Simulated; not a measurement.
Take KZnF₃ in the cubic perovskite structure (space group Pm-3m, No. 221; a = 4.1275 Å) as the base.

Level of theory: PBE, PAW, cutoff 420 eV, scalar-relativistic without spin-orbit coupling.

For the base:

- Fundamental gap (indirect, R to Γ) = 3.71 eV
- Smallest direct gap = 5.22 eV
- Electron mass = 0.44 mₑ (at Γ)
- Width of the top valence band = 1.51 eV

Modification: every lattice vector is shortened by 1.20 %; the atoms relax in the strained cell.

**Question.** What does the calculation give for the smallest direct gap, electron mass, mean deformation potential ΔEg/Δln V of the fundamental (indirect) gap and width of the top valence band after the change?

**Answer.** The smallest direct gap goes up by 0.293 eV to 5.52 eV; the electron mass goes from 0.44 mₑ (at Γ) to 0.45 mₑ (at Γ); the fundamental (indirect) gap goes up to 3.81 eV, so its mean deformation potential ΔEg/Δln V comes out as -2.6 eV; the width of the top valence band grows by 0.20 eV to 1.71 eV.

Masses are band curvatures over ±0.01 Å⁻¹ around the edge. Whether these cells are dynamically stable was not tested. Many cubic perovskites are stable only at high temperature; tilts and polar distortions were not tested.
